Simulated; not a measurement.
## AlN: carrier doping

Base system: AlN in the rock salt structure (space group Fm-3m, No. 225; a = 4.071 Å; a model cell, its experimental status unchecked).

Carriers are added at fixed cell with a uniform background; the Fermi–Dirac width is that of 300 K.

Computed with Kohn–Sham DFT with the PBE functional, run with PAW and 420 eV plane waves, without spin-orbit coupling.

Notes on the quantities. Fermi level from band edge: Fermi level relative to the doped band's edge (positive inside the band; to 0.05 eV).

```json
[
 {"case": "undoped", "Fermi level from band edge": "–", "gap between the host's bands": "4.44 eV"},
 {"case": "electrons 5.0×10^20 cm⁻³", "Fermi level from band edge": "+0.25 eV", "gap between the host's bands": "4.44 eV"},
 {"case": "electrons 7.0×10^20 cm⁻³", "Fermi level from band edge": "+0.30 eV", "gap between the host's bands": "4.44 eV"},
 {"case": "electrons 1.0×10^21 cm⁻³", "Fermi level from band edge": "+0.40 eV", "gap between the host's bands": "4.44 eV"},
 {"case": "electrons 1.0×10^22 cm⁻³", "Fermi level from band edge": "+1.25 eV", "gap between the host's bands": "4.44 eV"},
 {"case": "holes 5.0×10^20 cm⁻³", "Fermi level from band edge": "+0.05 eV", "gap between the host's bands": "4.45 eV"},
 {"case": "holes 7.0×10^20 cm⁻³", "Fermi level from band edge": "+0.10 eV", "gap between the host's bands": "4.45 eV"},
 {"case": "holes 1.0×10^21 cm⁻³", "Fermi level from band edge": "+0.10 eV", "gap between the host's bands": "4.46 eV"},
 {"case": "holes 1.0×10^22 cm⁻³", "Fermi level from band edge": "+0.50 eV", "gap between the host's bands": "4.71 eV"}
]
```

Carriers are added with a uniform compensating background; total energy and stress of such cells depend on the potential's zero and are not compared; many-body gap narrowing is missing at this level. Whether these cells are dynamically stable was not tested. The base started in P3_121 and relaxed to Fm-3m at this level. This is not the structure that AlN has at room temperature and ambient pressure.
